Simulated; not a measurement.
A self-consistent single point of TaP (Pm-3m, 2 atoms in the cell) with the unnamed code.

Method of the run: PBE (plane waves, PAW; the unnamed code).

```
TaP
1.0
    3.01399     0.00000     0.00000
    0.00000     3.01399     0.00000
    0.00000     0.00000     3.01399
Ta P
1 1
Cartesian
  0.00000   0.00000   0.00000
  1.50699   1.50699   1.50699
```

Reference input (self-consistent single point, DFT, PBE, plane waves, default PAW files): basis.ecutwfc = 420 eV; kpoints.mp_grid.grid = 9 9 9; hamiltonian.xc = pbe; hamiltonian.pseudopotentials = {kind: paw} (the program's default PAW files); scf.occupations.method = cold; scf.occupations.width = 0.1 eV. This run's input differs from it in these lines:

```diff
@@ -20,4 +20,3 @@
   occupations:
-    method: cold
-    width: 0.1
+    method: tetrahedron
 output:
```

Output (repeated stretches shortened):

```
SCF iter   1: F=—  HF=-10688.894700 eV  |F-HF|=—  |Δ(HF+E_count)|=         —  Δρ=9.76e-3  dr2=4.41e-2  ethr=1.77e-3  ⟨swp⟩=6.0  Hψ=2689  notcnv=0
all-band conjugate gradients solve this SCF's bands
preconditioner: auto → none
SCF iter   2: F=—  HF=-10688.885203 eV  |F-HF|=—  |Δ(HF+E_count)|=   9.50e-3  Δρ=3.95e-3  dr2=6.69e-3  ethr=2.45e-4  ⟨swp⟩=2.0  Hψ=813  notcnv=0
SCF iter   3: F=—  HF=-10688.883831 eV  |F-HF|=—  |Δ(HF+E_count)|=   1.37e-3  Δρ=4.55e-4  dr2=2.02e-5  ethr=3.72e-5  ⟨swp⟩=2.0  Hψ=746  notcnv=0
SCF iter   4: F=—  HF=-10688.883844 eV  |F-HF|=—  |Δ(HF+E_count)|=   1.34e-5  Δρ=6.82e-5  dr2=1.43e-6  ethr=1.12e-7  ⟨swp⟩=2.1  Hψ=784  notcnv=0
SCF iter   5: F=-10688.883838 eV  HF=-10688.883838 eV  |F-HF|=1.89e-9  |Δ(HF+E_count)|=   6.72e-6  Δρ=1.01e-5  dr2=6.32e-9  ethr=5.56e-10  ⟨swp⟩=3.1  Hψ=1994  notcnv=0
the band table was not solved further: it holds the bands as the self-consistency loop left them (on a frozen-density pass, as that pass's own solve left …
SCF 1 converged in 5 iterations: F = -10688.883838 eV  dr2 = 6.32e-9
Stability not checked (fill_not_monotonic)
Free energy (F): -10688.883838 eV
Internal energy: -10688.883351 eV  (E = F + TS)
E sigma→0 (E₀):  -10688.883838 eV
Entropy (-TS):   -0.000487 eV (-0.243 meV/atom)
Fermi energy:    19.329599 eV
--- Forces (eV/Å), atoms counted from 1 ---
  atom   1  Ta    -0.00000000     0.00000000     0.00000000
  atom   2  P      0.00000000     0.00000000    -0.00000000
--- Stress (GPa, compression-positive) ---
       23.249332      -0.000000       0.000000
        0.000000      23.249332       0.000000
        0.000000       0.000000      23.249332
  P = ⅓ Tr σ = 23.2493 GPa (232.493 kbar)
  The stress holds the Pulay correction. Without it, at fixed plane waves, as pw.x and ABINIT print it: P = 23.1907 GPa
```

The run converged in 5 iterations. Against the reference run the free energy goes down by 1.1 meV/atom and the pressure goes from 23.00 to 23.25 GPa. With tetrahedron occupations, the stress of a metal like this one need not agree with the slope of its energy, so the change in pressure may be partly an artefact of the method; a smearing scheme is the safer choice for stresses.

The starting cell was generated: these elements placed on a structure prototype, without a prior relaxation; it need not be a known phase or ordering of this composition. Its lattice was rescaled by a random factor within 2.5 % of one. Spin polarisation is off. With a pressure of about 23 GPa the cell is away from its equilibrium volume at this level. The unnamed code's pressure includes its estimate of the finite-basis (Pulay) stress.

Keys are those of the unnamed code.
